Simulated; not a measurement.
System: WCl₆ (R-3, No. 148). Method: r²SCAN+rVV10 (plane waves, PAW).

Settings: plane-wave cutoff 500 eV, 8×8×8 k mesh, Fermi–Dirac smearing 0.05 eV, no spin polarisation, scalar-relativistic PAW data made under PBE.

Computed at the level's own relaxed cell.

Q: Give the computed equilibrium volume per atom, lattice constant a, c axis length and band gap.

A: 
- equilibrium volume per atom: 25.15 Å³/atom
- lattice constant a: 6.056 Å
- c axis length: 16.628 Å
- band gap: 1.85 eV (on the SCF k mesh)

Spin–orbit coupling is not included.
